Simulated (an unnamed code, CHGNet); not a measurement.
**Wurtzite BN (high-pressure phase): properties by level of theory**

Reference values: lattice constant a 2.55 Å (measured, temperature not stated, not corrected to a static lattice; as tabulated in Doll et al. (2008), arXiv:0810.5476); lattice parameter c 4.2 Å (measured, temperature not stated, no zero-point or thermal correction; as tabulated in Doll et al. (2008), arXiv:0810.5476).

```
level (code)           lattice constant a (Å)  lattice parameter c (Å)
---------------------  ----------------------  -----------------------
CHGNet-r²SCAN                           2.545                    4.208
BLYP (unnamed code)                           2.570                    4.251
PBEsol (unnamed code)                         2.541                    4.203
HSE06 (unnamed code)                          2.535                    4.191
Hartree–Fock (unnamed code)                   2.538                    4.192
```

Differences from the reference values (errors of the level alone only where the reference is corrected to a static lattice):

| level | lattice constant a (%) | lattice parameter c (%) |
|---|---|---|
| CHGNet-r²SCAN | -0.20 | +0.19 |
| BLYP | +0.78 | +1.21 |
| PBEsol | -0.35 | +0.07 |
| HSE06 | -0.59 | -0.21 |
| Hartree–Fock | -0.47 | -0.19 |

Nearest: lattice constant a, not ranked (reference at room or unstated temperature); lattice parameter c, not ranked (reference at room or unstated temperature).

Machine-learned potentials (CHGNet-r²SCAN) are trained on DFT data: a solid inside that data is no test of them.

The unnamed code's density-functional and Hartree–Fock values are scalar-relativistic unless marked +SOC, with PAW data made under PBE.

Differences are worked out from the printed values. The reference values are given to few digits, so the smallest differences, above all those in c, lie within their rounding, and their size and sign mean little.

The unnamed code is an electronic-structure program.
